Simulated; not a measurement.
Consider an 18-atom supercell of ZrO2 in the fluorite structure (space group Fm-3m, No. 225; a = 5.1159 Å) at its relaxed geometry.

Method: DFT with PBE, PAW potentials and a 420 eV plane-wave cutoff, without spin-orbit coupling, earlier PAW set.

Base values:

```
Quantity    Value
--------  -------
Pressure  0.0 GPa
```

Perturbation: a neutral Al on a Zr site, atoms relaxed at fixed cell, starting from a slightly rattled geometry.

Tabulated Pauling electronegativity and covalent radius: Zr 1.33, 1.75 Å; Al 1.61, 1.21 Å.

Q: Estimate the effect on the shift of the substituted atom off its lattice site, pressure, total moment of the cell and largest displacement of a host atom from its site in the perfect cell.

A: The shift of the substituted atom off its lattice site amounts to 0.34 Å; the pressure goes from zero to 4.4 GPa; the total moment of the cell is 1.0 μB; the largest displacement of a host atom from its site in the perfect cell is 0.80 Å.

Other magnetic orders, which the real material may have, were not ruled out. The cell is small, so the values are those of an ordered compound at a high defect concentration; dilute-limit values will differ. Seeded moments were not kept for Al on a Zr site. The defect cell is spin-polarised and ends with 1.0 μB. This is not the structure that ZrO2 has at room temperature and ambient pressure.
